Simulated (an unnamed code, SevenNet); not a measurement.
C axis length of NiAs-type CoSb at several levels of theory

No measured value is used here.

| level (code) | value (Å) |
|---|---|
| SevenNet-0 | 5.214 |
| LDA (unnamed code) | 5.081 |
| PBE (unnamed code) | 5.194 |
| PBE+SOC (unnamed code) | 5.195 |
| RPBE (unnamed code) | 5.233 |
| PBE-D3(BJ) (unnamed code) | 5.133 |
| PBE-D4 (unnamed code) | 5.138 |
| PBEsol-D3(BJ) (unnamed code) | 5.067 |
| rVV10 (unnamed code) | 5.240 |
| r²SCAN+rVV10 (unnamed code) | 5.136 |
| r²SCANh (unnamed code) | 5.146 |
| Hartree–Fock (unnamed code) | 5.910 |

The crystal itself was run without spin with LDA, PBE, RPBE, PBE-D3(BJ), PBE-D4, PBEsol-D3(BJ), rVV10, r²SCAN+rVV10, r²SCANh, Hartree–Fock; a magnetic state was not tried in these runs. r²SCANh, Hartree–Fock: the run has no spin polarisation, so it can have missed a magnetic state. Cutoffs and k meshes differ between the levels. The unnamed code's density-functional and Hartree–Fock values are scalar-relativistic unless marked +SOC, with PAW data made under PBE.

Machine-learned potentials (SevenNet-0) are trained on DFT data: a solid inside that data is no test of them.

The unnamed code is an electronic-structure program.
